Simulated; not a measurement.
## How the cohesive energy of C11b WSi2 moves with the method

No measured value is used here.

| level (code) | value (eV/atom) | cell (Å³/atom) |
|---|---|---|
| PBE | 6.18 | 13.67 |
| PBE-D3(BJ) | 6.75 | 13.25 |
| r²SCAN-D4 | 6.27 | 13.31 |
| HSE06 | (withheld) | 13.36 |

**Question.** What belongs in the gaps?

**Answer.** 
- HSE06, value (eV/atom): 6.00

Density-functional levels without +SOC have no spin–orbit coupling, which shifts binding energies of heavy elements. HSE06: the run has no spin polarisation, so it can have missed a magnetic state. HSE06: the free atom's electronic state is in doubt. Each level is taken at its own relaxed cell. Cutoffs and k meshes differ between the levels. The program's density-functional and Hartree–Fock values are scalar-relativistic unless marked +SOC, with PAW data made under PBE.
